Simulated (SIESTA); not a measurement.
A self-consistent single point of NiAgO₂ (R-3m, 4 atoms in the cell) with SIESTA.

Method: GGA PBEsol, numerical atomic orbitals DZP, PseudoDojo PBEsol standard norm-conserving potentials (rewritten from UPF to PSML) (SIESTA 5.4.2).

```yaml
crystal:
  lattice:
    - [1.50134, 0.86680, 6.15948]
    - [-1.50134, 0.86680, 6.15948]
    - [0.00000, -1.73359, 6.15948]
  atoms:
    - { symbol: Ni, position: [0.50000, 0.50000, 0.50000], spin: 2.0 }
    - { symbol: Ag, position: [0.00000, 0.00000, 0.00000] }
    - { symbol: O, position: [0.88809, 0.88809, 0.88809] }
    - { symbol: O, position: [0.11191, 0.11191, 0.11191] }
```
(The spins are starting values, not results.)

Reference input (self-consistent single point, DFT, LDA PW92, numerical atomic orbitals DZP, PseudoDojo LDA standard norm-conserving potentials (rewritten from UPF to PSML)): XC.functional = LDA; XC.authors = PW92; potentials = PseudoDojo LDA standard; PAO.BasisSize = DZP; PAO.EnergyShift = 0.01 Ry; MeshCutoff = 350 Ry; kgrid.MonkhorstPack = 8 8 8; OccupationFunction = MP; OccupationMPOrder = 0; ElectronicTemperature = 100 meV; Spin = polarized; DM.InitSpin = [1 +2.00, 2 +0.00, 3 +0.00, 4 +0.00]. This run's input differs from it in these lines:

```diff
@@ -1,2 +1,2 @@
-# files in the folder: Ni.psml Ag.psml O.psml (PseudoDojo LDA standard)
+# files in the folder: Ni.psml Ag.psml O.psml (PseudoDojo PBEsol standard)
 SystemName  NiAgO2
@@ -25,4 +25,4 @@
 
-XC.functional                LDA
-XC.authors                   PW92
+XC.functional                GGA
+XC.authors                   PBEsol
 PAO.BasisSize                DZP
```

Log, with long lists cut:

```
        iscf     Eharris(eV)        E_KS(eV)     FreeEng(eV)     dDmax    Ef(eV) dHmax(eV)
   scf:    1    -9595.352314    -9643.639109    -9643.671980  0.541458 -0.972487 22.969032
     spin moment: {S} , |S| = {        0.0        0.0    2.54530 }     2.54530
   scf:    2    -9670.535398    -9658.473493    -9658.513177  0.150414 -2.137029 14.881806
     spin moment: {S} , |S| = {        0.0        0.0    2.37725 }     2.37725
   scf:    3    -9662.873843    -9667.037607    -9667.044931  0.221547 -3.513362  7.370633
     spin moment: {S} , |S| = {        0.0        0.0    0.99889 }     0.99889
   [... lines left out ...]
     spin moment: {S} , |S| = {        0.0        0.0    0.93047 }     0.93047
   scf:   25    -9668.884108    -9668.884105    -9668.896915  0.000032 -3.693501  0.000046
     spin moment: {S} , |S| = {        0.0        0.0    0.93062 }     0.93062
   scf:   26    -9668.884109    -9668.884107    -9668.896915  0.000016 -3.693536  0.000029
     spin moment: {S} , |S| = {        0.0        0.0    0.93072 }     0.93072
   scf:   27    -9668.884106    -9668.884106    -9668.896915  0.000003 -3.693530  0.000015
     spin moment: {S} , |S| = {        0.0        0.0    0.93071 }     0.93071
SCF Convergence by DM+H criterion
max |DM_out - DM_in|         :     0.0000026848
max |H_out - H_in|      (eV) :     0.0000152829
SCF cycle converged after 27 iterations

Using DM_out to compute the final energy and forces

siesta: E_KS(eV) =            -9668.8841

siesta: E_KS - E_eggbox =     -9668.8841

siesta: Atomic forces (eV/Ang):
     1   -0.000000   -0.000000    0.000000
     2    0.000000    0.000000    0.000000
     3    0.000000   -0.000000   -1.143420
     4    0.000000    0.000000    1.143420
   Tot    0.000000   -0.000000    0.000000
   Max    1.143420
   Res    0.466799    sqrt( Sum f_i^2 / 3N )
   Max    1.143420    constrained

Stress tensor Voigt[x,y,z,yz,xz,xy] (kbar):      153.21      153.21      103.71        0.00       -0.00       -0.00
(Free)E + p*V (eV/cell)    -9673.0006
   [... lines left out ...]
siesta: FreeEng =     -9668.896915
siesta: Cell volume =         48.093903 Ang**3
siesta:        -136.70976597         45.39802036  kBar
   [... lines left out ...]
              0.005   0.006   0.007   0.006   0.005

mulliken: Qtot =       24.035

Mulliken Atomic Populations:
Atom #   charge [q] valence [e]      Sz [e]  Species
     1     0.610249   17.389751    0.757482  Ni
     2     0.192488   18.807512    0.029262  Ag
     3    -0.401369    6.401369    0.071981  O
     4    -0.401369    6.401369    0.071981  O
 Total    -0.000000                0.930705
```

The run converged in 27 iterations. Against the reference run the pressure goes from -19.96 to -13.67 GPa, the largest force goes from 1.320 to 1.143 eV/Å and the size of the net moment goes from 0.16 to 0.23 μB/atom.

The starting cell comes from a database of computed structures (which also holds hypothetical and non-ambient phases and stackings), without a prior relaxation at this level. With one magnetic atom in the cell only a parallel order is possible. Values carry the incompleteness of an atom-centred basis. With a pressure of about -14 GPa the cell is away from its equilibrium volume at this level. Forces in this geometry exceed 1 eV/Å.

Cost on one core of a shared machine: roughly 3 min.
